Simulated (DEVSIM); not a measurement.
Structure: Al/Ta2O5/p-Si capacitor, at 300 K.

| layer (left to right) | material | thickness (nm) | Na (cm⁻³) |
|---|---|---|---|
| 1 | Ta2O5 | 15.0 | - |
| 2 | Si | 4100 | 4e15 |

Metal gate on the left, work function 4.1 eV. Fixed charge at the semiconductor interface -3.3e11 cm⁻² (in units of +e); no interface traps.

The device is made up for the run: typed textbook-type constants, with dimensions and the other settings drawn at random. Values at 300 K.

```csv
parameter,Ta2O5,Si
gap (eV),4.4,1.124
affinity (eV),3.3,4.05
permittivity,24,11.7
Nc (cm⁻³),-,2.86e19
Nv (cm⁻³),-,3.1e19
```

Model (solved in DEVSIM): 1D Poisson equation in equilibrium, Boltzmann statistics, complete ionisation; no quantum confinement or tunnelling. Metal contacts follow the ideal Schottky-Mott rule: no Fermi-level pinning, no interface dipoles.

**Question.** Tabulate band edges, carrier densities and field at -0.3 V on the gate.

**Answer.** Energies count from the Fermi level of the right contact; mesh points crowd at the junctions.

| x (μm) | Ec (eV) | Ev (eV) | n (cm⁻³) | p (cm⁻³) | field (V/cm) |
|---|---|---|---|---|---|
| 0.000 | 1.100 | -3.300 | < 1e2 | < 1e2 | 37000 |
| 0.001439 | 1.105 | -3.295 | < 1e2 | < 1e2 | 37000 |
| 0.004376 | 1.116 | -3.284 | < 1e2 | < 1e2 | 37000 |
| 0.009513 | 1.135 | -3.265 | < 1e2 | < 1e2 | 37000 |
| 0.01370 | 1.150 | -3.250 | < 1e2 | < 1e2 | 37000 |
| 0.01504 | 0.405 | -0.719 | 4.5e12 | 2.6e7 | 24000 |
| 0.01664 | 0.409 | -0.715 | 3.9e12 | 3.0e7 | 24000 |
| 0.02241 | 0.422 | -0.702 | 2.3e12 | 5.1e7 | 23000 |
| 0.03383 | 0.449 | -0.675 | 8.3e11 | 1.4e8 | 23000 |
| 0.06046 | 0.507 | -0.617 | 8.7e10 | 1.3e9 | 21000 |
| 0.1226 | 0.626 | -0.498 | 8.6e8 | 1.3e11 | 17000 |
| 0.3466 | 0.860 | -0.264 | 100000 | 1.1e15 | 4200 |
| 0.7900 | 0.892 | -0.232 | 29000 | 4.0e15 | ≈ 0 |
| 1.824 | 0.892 | -0.232 | 29000 | 4.0e15 | ≈ 0 |
| 3.374 | 0.892 | -0.232 | 29000 | 4.0e15 | ≈ 0 |
| 3.798 | 0.892 | -0.232 | 29000 | 4.0e15 | ≈ 0 |
| 3.980 | 0.892 | -0.232 | 29000 | 4.0e15 | ≈ 0 |
| 4.058 | 0.892 | -0.232 | 29000 | 4.0e15 | ≈ 0 |
| 4.097 | 0.892 | -0.232 | 29000 | 4.0e15 | ≈ 0 |
| 4.108 | 0.892 | -0.232 | 29000 | 4.0e15 | ≈ 0 |
| 4.113 | 0.892 | -0.232 | 29000 | 4.0e15 | ≈ 0 |
| 4.115 | 0.892 | -0.232 | 29000 | 4.0e15 | ≈ 0 |
